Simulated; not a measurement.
Starting structure for the (111) surface of tetragonal indium in its 1x1 cell, outermost plane spacing 1.06 Å in the ideal cut.

```yaml
crystal:
  lattice:
    - [4.70831, 0.00000, 0.00000]
    - [2.35415, 5.48731, 0.00000]
    - [0.00000, 0.00000, 26.00000]
  atoms:
    - { symbol: In, position: [0.29601, 0.40797, 0.31598] }
    - { symbol: In, position: [0.59203, 0.81594, 0.35687] }
    - { symbol: In, position: [0.88804, 0.22392, 0.39776] }
    - { symbol: In, position: [0.18406, 0.63189, 0.43866] }
    - { symbol: In, position: [0.48007, 0.03986, 0.47955] }
    - { symbol: In, position: [0.77608, 0.44783, 0.52045] }
    - { symbol: In, position: [0.07210, 0.85580, 0.56134] }
    - { symbol: In, position: [0.36811, 0.26378, 0.60224] }
    - { symbol: In, position: [0.66413, 0.67175, 0.64313] }
    - { symbol: In, position: [0.96014, 0.07972, 0.68402] }
```

The numbers are results of PBE (plane waves to 420 eV, PAW), not measurements.

Set-up: 10 atoms, 9.6 Å thick at the start (thin: gaps and levels are the slab's own); mesh 9x7x1; 0.1 eV smearing; dipole correction on; all atoms relaxed; held to inversion symmetry only, as the mesh breaks the start's mirror plane normal to x (this lets in the small Δx below, which aren't to be read as physical); no spin, no spin-orbit, no U.

Task: Which atoms move most when this structure relaxes, how far, and what energy is gained?

Result: the energy of the whole slab, both faces together, falls by 0.12 eV. The moves along y grow steadily from the middle to the two faces, in opposite directions: this thin slab shears as a whole, so they aren't to be read as the surface relaxation of a thick crystal. Moves over a fifth of the largest (Å, atoms counted from 1):

| atom | Δx | Δy | Δz |
|---|---|---|---|
| In1 | 0.02 | 0.56 | 0.23 |
| In10 | -0.02 | -0.56 | -0.23 |
| In2 | 0.02 | 0.47 | 0.02 |
| In9 | -0.02 | -0.47 | -0.02 |
| In3 | 0.01 | 0.28 | 0.01 |
| In8 | -0.01 | -0.28 | -0.01 |
| In4 | 0.01 | 0.23 | 0.09 |
| In7 | -0.01 | -0.23 | -0.09 |

Path of the relaxation:

| step | E − E_final (eV) | largest force component (eV/Å) |
|---|---|---|
| 1 | 0.117 | 0.175 |
| 2 | 0.074 | 0.129 |
| 3 | 0.029 | 0.070 |
| 4 | 0.020 | 0.239 |
| 5 | 0.001 | 0.015 |
| 6 | 0.001 | 0.015 |
| 7 | 0.000 | 0.018 |
| 8 | 0.000 | 0.005 |
